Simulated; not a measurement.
Cell and atoms of silicon, Li on a Si site: The frame is taken from a snapshot of dynamics held at 500 K (mean kinetic temperature of the stretch 452 K), run with the CHGNet potential and a short-range wall. The name is that of the starting crystal, which the dynamics can distort; the cell is held at a set size, which can lie a per cent or two off the relaxed lattice, and any defect was built in by hand and is neutral. The stretch lasted under a few ps.

```
CELL_PARAMETERS angstrom
     11.10349     0.00000     0.00000
      0.00000    11.10349     0.00000
      0.00000     0.00000    11.10349
ATOMIC_POSITIONS crystal
  Si 0.99280 0.99558 0.24824
  Si 0.12125 0.37907 0.11623
  Si 0.97119 0.22826 0.99511
  Si 0.12382 0.11887 0.36501
  Si 0.23590 0.98717 0.01287
  Si 0.37045 0.36413 0.38541
  Si 0.24598 0.24366 0.25366
  Si 0.36910 0.12471 0.10878
  Si 0.00290 0.99841 0.73246
  Si 0.13610 0.37814 0.63391
  Si 0.02371 0.26154 0.49993
  Si 0.10966 0.11652 0.88199
  Si 0.26502 0.01769 0.49897
  Si 0.37432 0.36950 0.88422
  Si 0.25801 0.24302 0.74739
  Si 0.38310 0.13611 0.61011
  Si 0.99636 0.50435 0.24899
  Si 0.10568 0.87771 0.11912
  Si 0.00038 0.73906 0.01141
  Si 0.12417 0.63372 0.37378
  Si 0.26137 0.48817 0.00560
  Si 0.37457 0.89042 0.37304
  Si 0.24513 0.74997 0.25626
  Si 0.38103 0.62585 0.11837
  Si 0.99706 0.52282 0.76146
  Si 0.12379 0.86471 0.61701
  Si 0.98701 0.75761 0.48039
  Si 0.13406 0.63352 0.89031
  Si 0.26477 0.50285 0.50396
  Si 0.36816 0.88096 0.87284
  Si 0.26906 0.76268 0.73318
  Si 0.39767 0.62939 0.60671
  Si 0.49327 0.00953 0.24518
  Si 0.61159 0.38923 0.12267
  Si 0.50650 0.24679 0.02021
  Si 0.62130 0.12754 0.38153
  Si 0.75811 0.98418 0.00845
  Si 0.87481 0.38407 0.38022
  Si 0.73939 0.25798 0.25359
  Si 0.84744 0.12152 0.13392
  Si 0.47154 0.00259 0.74127
  Si 0.63708 0.37678 0.64030
  Si 0.51292 0.25372 0.50117
  Li 0.70114 0.02650 0.79441
  Si 0.74828 0.00760 0.50542
  Si 0.88177 0.38223 0.87026
  Si 0.76898 0.24509 0.73684
  Si 0.89478 0.13380 0.61958
  Si 0.50712 0.51111 0.27432
  Si 0.61910 0.87440 0.13117
  Si 0.50763 0.75598 0.99779
  Si 0.62559 0.63121 0.39224
  Si 0.75165 0.48871 0.00012
  Si 0.84728 0.89023 0.36793
  Si 0.73340 0.73486 0.25112
  Si 0.87212 0.60175 0.12790
  Si 0.49551 0.49086 0.74753
  Si 0.62595 0.87135 0.63053
  Si 0.50658 0.75943 0.50113
  Si 0.62115 0.61572 0.87427
  Si 0.76511 0.49999 0.51135
  Si 0.87808 0.86290 0.87731
  Si 0.74702 0.73584 0.74357
  Si 0.87050 0.62791 0.61057
```

All values below come from PBE, scalar-relativistic without spin-orbit coupling (plane waves to 420 eV, PAW). Sampling: a 2×2×2 Γ-centred mesh; Fermi-Dirac width 0.02 eV; collinear spin, started from a total moment of 1 μB (at the end a net moment of 1.3 μB).

What static pressure (without the ions' kinetic part) does the frame have on this sampling and cutoff?

-2.33 GPa

Which atoms bear the largest forces, and how large is the r.m.s. force component?

Si64 (3.21 eV/Å along [0.68, 0.46, 0.57]), Si61 (3.12 eV/Å along [-0.88, -0.33, -0.35]), Si13 (2.87 eV/Å along [-0.79, -0.57, -0.22]), Si56 (2.61 eV/Å along [-0.38, 0.91, -0.16]), Si5 (2.55 eV/Å along [0.30, 0.51, -0.80]), Si32 (2.49 eV/Å along [-0.52, -0.28, 0.81]), Si18 (2.43 eV/Å along [0.25, -0.49, 0.83]), Si49 (2.29 eV/Å along [-0.66, -0.41, -0.63]). The r.m.s. component is 0.95 eV/Å.
